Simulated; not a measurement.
A calculation on HgF (I4/mmm, No. 139; structure not from a measured cell) returned lattice constant a 3.672 Å, lattice parameter c 10.969 Å, equilibrium volume per atom 18.49 Å³/atom.

Problem. Which level of theory produced these numbers?
A. PBE-D4
B. r²SCAN
C. r²SCAN-D4
D. HSE06

Solution. B, r²SCAN

The others give: HSE06 3.836 Å, 10.864 Å, 19.98 Å³/atom; PBE-D4 3.750 Å, 10.943 Å, 19.24 Å³/atom; r²SCAN-D4 3.636 Å, 10.985 Å, 18.16 Å³/atom.

Unless a cell is named, each level is at its own relaxed cell (HSE06 19.98, PBE-D4 19.24, r²SCAN 18.49, r²SCAN-D4 18.16 Å³/atom).

Caveats: the relaxation could not lower the start's symmetry, so the cell can be a saddle point above a distorted one (HSE06, PBE-D4, r²SCAN-D4, r²SCAN). The program's density-functional and Hartree–Fock values are scalar-relativistic unless marked +SOC, with PAW data made under PBE.
